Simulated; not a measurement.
MgS (F-43m, No. 216, 2 atoms in the cell; start mp-13032; metastable phase), treated with PBE0 form with 35 % exact exchange (PAW).

Numerical settings: plane-wave cutoff 460 eV, 8×8×8 k mesh, Fermi–Dirac smearing 0.01 eV, scalar-relativistic PAW data made under PBE.

Cell (relaxed with PBEsol):

```
MgS
1.0
    0.00000     2.82589     2.82589
    2.82589     0.00000     2.82589
    2.82589     2.82589     0.00000
Mg S
1 1
Cartesian
  0.00000   0.00000   0.00000
  1.41295   1.41295   1.41295
```

Question: What does this level give for the band gap?

Answer: 
band gap: 5.95 eV (on the SCF k mesh) (direct)

Computed values are for the static lattice.

A start named mp-… is a Materials Project structure, which need not be a measured phase.
